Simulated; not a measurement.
Take MgO in the wurtzite structure (space group P6_3mc, No. 186; a = 3.303 Å, c = 5.021 Å; a cell from a computed database, its experimental status unchecked) as the base.

The change: a hydrostatic pressure of 1.5 GPa.

Levels (PAW): PBEsol (420 eV, no spin-orbit coupling); HSE06 (420 eV, scalar-relativistic without spin-orbit coupling).

The geometry is relaxed with PBEsol. At this pressure the cell leaves the wurtzite form and ends in a hexagonal one with fivefold-coordinated atoms (space group P6_3/mmc, No. 194; a = 3.480 Å, c = 4.180 Å); all levels below are for that form.

| Quantity | Value |
|---|---|
| PBEsol lowest conduction level above the VBM at special points | Γ 3.33 eV; A 6.37 eV; M 6.87 eV |

**Question.** Predict the lowest conduction level above the VBM at special points from HSE06.

**Answer.** The lowest conduction level above the VBM at special points goes from Γ 3.33 eV; A 6.37 eV; M 6.87 eV to Γ 5.07 eV; A 8.20 eV; M 8.72 eV.

Single points use the geometry relaxed with PBEsol. From pressure 1.5 GPa on, the axis ratios lie over 15 % from the base's, so the cell there is far from its starting form. The levels and masses belong to the bands next to the band gap. Load acts through the strain it causes; cell and atoms are relaxed under it. Stability against distortions was not tested. Along this pressure series the structure jumps between pressure 0.7 GPa and pressure 1.5 GPa; cells beyond that are another form of it. This is not the structure that MgO has at room temperature and ambient pressure. Labels are those of the standard path for the cell's own space group.
